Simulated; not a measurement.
Pressure series in WO2

Base system: WO2 in the rutile structure (space group P4_2/mnm, No. 136; a = 4.9549 Å, c = 2.6710 Å).

Cell and atoms are relaxed at each pressure.

Level of theory: plane-wave PAW DFT at the PBEsol level (unnamed code 420 eV), no spin-orbit coupling.

| change | c/a ratio | lattice parameter a |
|---|---|---|
| base | 0.539 | 495.5 pm |
| pressure −1 GPa | 0.539 | ___ |
| pressure 0.3 GPa | 0.539 | 495.3 pm |
| pressure 0.7 GPa | 0.539 | ___ |
| pressure 1.5 GPa | 0.539 | 494.8 pm |
| pressure 3 GPa | 0.539 | 494.1 pm |
| pressure 5 GPa | 0.538 | 493.1 pm |
| pressure 7.5 GPa | 0.538 | ___ |
| pressure 10 GPa | 0.538 | ___ |

### Question
Complete the table.

### Answer

- pressure −1 GPa, lattice parameter a: 496.0 pm
- pressure 0.7 GPa, lattice parameter a: 495.1 pm
- pressure 7.5 GPa, lattice parameter a: 492.0 pm
- pressure 10 GPa, lattice parameter a: 490.9 pm

Load acts through the strain it causes; cell and atoms are relaxed under it. Stability against distortions was not tested. No other phases were tried under pressure. No Hubbard U is applied, and correlation can decide whether such a compound is a metal. WO2 under ambient conditions is a monoclinic distorted rutile (P2_1/c) with paired W atoms. The six-atom cell used here can't hold that pairing, so the series describes the undistorted rutile parent. All final runs are without spin polarisation.
